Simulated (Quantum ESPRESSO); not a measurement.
## Worked example: self-consistent single point of NbN (Fm-3m, 2 atoms in the cell) in Quantum ESPRESSO

Computed with PBE, SSSP 1.1.2 efficiency (PBE) pseudopotentials (plane waves; Quantum ESPRESSO 7.5).

Input as run:

```fortran
&CONTROL
 calculation = 'scf',
 prefix = 'nbn',
 outdir = './work',
 pseudo_dir = './',
 tprnfor = .true.,
 tstress = .true.,
/
&SYSTEM
 ibrav = 2,
 celldm(1) = 8.36935512,
 nat = 2,
 ntyp = 2,
 ecutwfc = 50,
 ecutrho = 400,
 occupations = 'smearing',
 smearing = 'gauss',
 degauss = 0.0036749,
/
&ELECTRONS
 conv_thr = 1.0e-11,
 mixing_beta = 0.4,
/
ATOMIC_SPECIES
Nb    92.9064  Nb.pbe-spn-kjpaw_psl.0.3.0.UPF
N     14.0070  N.pbe-n-radius_5.UPF
ATOMIC_POSITIONS {crystal}
Nb    0.50000000    0.50000000    0.50000000
N     0.00000000    0.00000000    0.00000000
K_POINTS {automatic}
13 13 13  0 0 0
```

The program printed (abridged):

```
     file Nb.pbe-spn-kjpaw_psl.0.3.0.UPF: wavefunction(s)  4S 4P renormalized
     G-vector sticks info
     --------------------
     sticks:   dense  smooth     PW     G-vecs:    dense   smooth      PW
     Sum         955     475    163                19795     6879    1291

     bravais-lattice index     =            2
     lattice parameter (alat)  =       8.3694  a.u.
     unit-cell volume          =     146.5602 (a.u.)^3
     number of atoms/cell      =            2
     number of atomic types    =            2
     number of electrons       =        18.00
     number of Kohn-Sham states=           13
     kinetic-energy cutoff     =      50.0000  Ry
     charge density cutoff     =     400.0000  Ry
     scf convergence threshold =      1.0E-11
     mixing beta               =       0.4000
     number of iterations used =            8  plain     mixing
     Exchange-correlation= PBE
                           (   1   4   3   4   0   0   0)

     crystal axes: (cart. coord. in units of alat)
               a(1) = (  -0.500000   0.000000   0.500000 )
               a(2) = (   0.000000   0.500000   0.500000 )
               a(3) = (  -0.500000   0.500000   0.000000 )

     reciprocal axes: (cart. coord. in units 2 pi/alat)
               b(1) = ( -1.000000 -1.000000  1.000000 )
               b(2) = (  1.000000  1.000000  1.000000 )
               b(3) = ( -1.000000  1.000000 -1.000000 )

     ./Nb.pbe-spn-kjpaw_psl.0.3.0.UPF
     Pseudo is Projector augmented-wave + core cor, Zval = 13.0
     Shape of augmentation charge: PSQ
     Using radial grid of 1227 points,  6 beta functions with:
     Q(r) pseudized with 0 coefficients

     ./N.pbe-n-radius_5.UPF
     Pseudo is Ultrasoft + core correction, Zval =  5.0
     Using radial grid of 1085 points,  4 beta functions with:
     Q(r) pseudized with 0 coefficients

     atomic species   valence    mass     pseudopotential
     Nb               13.00    92.90640     Nb( 1.00)
     N                 5.00    14.00700     N ( 1.00)

     48 Sym. Ops., with inversion, found

   Cartesian axes

     site n.     atom                  positions (alat units)
         1        Nb     tau(   1) = (  -0.5000000   0.5000000   0.5000000  )
         2        N      tau(   2) = (   0.0000000   0.0000000   0.0000000  )

     number of k points=    84  Gaussian smearing, width (Ry)=  0.0037
                       cart. coord. in units 2pi/alat
        k(    1) = (   0.0000000   0.0000000   0.0000000), wk =   0.0009103
        k(    2) = (  -0.0769231   0.0769231  -0.0769231), wk =   0.0072827
        k(    3) = (  -0.1538462   0.1538462  -0.1538462), wk =   0.0072827
   [... 81 lines left out ...]

     Dense  grid:    19795 G-vectors     FFT dimensions: (  40,  40,  40)

     Smooth grid:     6879 G-vectors     FFT dimensions: (  27,  27,  27)

     Initial potential from superposition of free atoms

     starting charge      17.9979, renormalised to      18.0000

     Self-consistent Calculation

     iteration #  1     ecut=    50.00 Ry     beta= 0.40
     Davidson diagonalization with overlap
     ethr =  1.00E-02,  avg # of iterations =  2.1

     total energy              =    -354.31246645 Ry
     estimated scf accuracy    <       0.94891904 Ry

     iteration #  2     ecut=    50.00 Ry     beta= 0.40
     Davidson diagonalization with overlap
     ethr =  5.27E-03,  avg # of iterations =  2.2

     total energy              =    -354.56938904 Ry
     estimated scf accuracy    <       0.17556621 Ry

     iteration #  3     ecut=    50.00 Ry     beta= 0.40
     Davidson diagonalization with overlap
     ethr =  9.75E-04,  avg # of iterations =  1.5

     total energy              =    -354.60034068 Ry
     estimated scf accuracy    <       0.00748039 Ry

   [... 9 blocks of this kind left out ...]

     iteration # 13     ecut=    50.00 Ry     beta= 0.40
     Davidson diagonalization with overlap
     ethr =  1.13E-12,  avg # of iterations =  2.0

     total energy              =    -354.60018674 Ry
     estimated scf accuracy    <          1.2E-11 Ry

     iteration # 14     ecut=    50.00 Ry     beta= 0.40
     Davidson diagonalization with overlap
     ethr =  1.00E-13,  avg # of iterations =  2.3

     End of self-consistent calculation

          k = 0.0000 0.0000 0.0000 (   893 PWs)   bands (ev):

   -36.2239 -11.9091 -11.9091 -11.9091   2.7443  16.9479  16.9479  16.9479
    18.2494  18.2494  18.2494  20.0566  20.0566

          k =-0.0769 0.0769-0.0769 (   887 PWs)   bands (ev):

   -36.2170 -11.9689 -11.9141 -11.9141   2.8670  16.2833  16.4400  16.4400
    18.4570  18.4570  18.5934  20.6338  20.6338

   [... 82 blocks of this kind left out ...]

     the Fermi energy is    20.2396 ev

!    total energy              =    -354.60018674 Ry
     estimated scf accuracy    <          1.4E-12 Ry
     smearing contrib. (-TS)   =      -0.00005705 Ry
     internal energy E=F+TS    =    -354.60012969 Ry

     The total energy is F=E-TS. E is the sum of the following terms:
     one-electron contribution =      -3.99750182 Ry
     hartree contribution      =      15.55213503 Ry
     xc contribution           =     -34.46131038 Ry
     ewald contribution        =    -123.20286362 Ry
     one-center paw contrib.   =    -208.49058889 Ry

     convergence has been achieved in  14 iterations

     Forces acting on atoms (cartesian axes, Ry/au):

     atom    1 type  1   force =     0.00000000    0.00000000    0.00000000
     atom    2 type  2   force =     0.00000000    0.00000000    0.00000000

     Total force =     0.000000     Total SCF correction =     0.000000

          total   stress  (Ry/bohr**3)                   (kbar)     P=      -17.68
  -0.00012019  -0.00000000  -0.00000000          -17.68       -0.00       -0.00
  -0.00000000  -0.00012019   0.00000000           -0.00      -17.68        0.00
  -0.00000000   0.00000000  -0.00012019           -0.00        0.00      -17.68

   JOB DONE.
```

The run converged in 14 iterations.

The starting cell comes from a database of computed structures (which also holds hypothetical and non-ambient phases and stackings), without a prior relaxation at this level. Its lattice was rescaled by a random factor within 2.5 % of one. Spin polarisation is off.
